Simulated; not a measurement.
Consider CdIn2Te4 (space group I-4, No. 82).

```
CELL_PARAMETERS angstrom
     -3.11691     3.11691     6.20999
      3.11691    -3.11691     6.20999
      3.11691     3.11691    -6.20999
ATOMIC_POSITIONS crystal
  Cd 0.00000 0.00000 0.00000
  In 0.50000 0.50000 0.00000
  In 0.75000 0.25000 0.50000
  Te 0.36157 0.41904 0.50245
  Te 0.58096 0.08341 0.94253
  Te 0.91659 0.85912 0.49755
  Te 0.14088 0.63843 0.05747
```

Cartesian axes are those of the cell as printed.

Computed with PBEsol/PAW, no SOC.

One thing is altered: the cell is stretched by 1.50 % along x with no lateral relaxation, atoms relaxed at fixed cell.

Q: Predict the stress tensor and what it implies for the stiffness.

A: Stress of the strained cell less that of the base (GPa, compression positive):
```
  -0.53    0.00    0.00
   0.00   -0.26    0.00
   0.00    0.00   -0.29
```

Then −Δσ_ii/ε with ε = 0.0150 gives secant stiffness values (nonlinear terms included at this strain): C11 ≈ 36 GPa, C12 ≈ 17 GPa and C13 ≈ 19 GPa.

No phonon test of stability was made.
